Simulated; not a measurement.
**CuI: 3 layers**

Consider CuI in the zinc blende structure (space group F-43m, No. 216; a = 6.079 Å). Axes: x, y, z lie along the cube axes.

One thing is altered: a free-standing slab of 3 layers (6 atoms, 2 a layer) is cut normal to [110], with 15 Å of vacuum and the in-plane cell held at bulk.

Method: PBE, without spin-orbit coupling. k-mesh 8×6×1 (Γ-centred); smearing 0.05 eV (Fermi–Dirac), for the changed cell.

```json
[
 {"quantity": "layer's space group (with vacuum)", "base": "–", "changed": "Pmm2 (No. 25)", "shift": "–"},
 {"quantity": "shortest interatomic distance", "base": "2.632 Å", "changed": "2.570 Å", "shift": "-0.062 Å"},
 {"quantity": "band gap", "base": "1.10 eV", "changed": "1.13 eV", "shift": "+0.03 eV"},
 {"quantity": "gap character", "base": "–", "changed": "indirect, Γ → X", "shift": "–"},
 {"quantity": "smallest direct gap", "base": "1.10 eV", "changed": "1.68 eV", "shift": "+0.58 eV"},
 {"quantity": "valence-band top at Γ (three highest levels, from the VBM)", "base": "0.00, 0.00, 0.00 eV", "changed": "0.00, -0.28, -0.49 eV", "shift": "–"},
 {"quantity": "excess energy per area of both faces (slab less bulk energy over the cell's area: twice a surface energy)", "base": "–", "changed": "0.10 J/m²", "shift": "–"},
 {"quantity": "thickness between the outermost nuclei", "base": "–", "changed": "4.66 Å", "shift": "–"},
 {"quantity": "change of the spacing d12 from its bulk value of 2.149 Å", "base": "–", "changed": "-15.3 %", "shift": "–"}
]
```

Slab and bulk use different k-meshes, which limits the precision of the excess energy. With I present, leaving out spin-orbit coupling can change the band edges. No phonon test of stability was made. All final runs are without spin polarisation. Labels are those of the standard path for the cell's own space group.
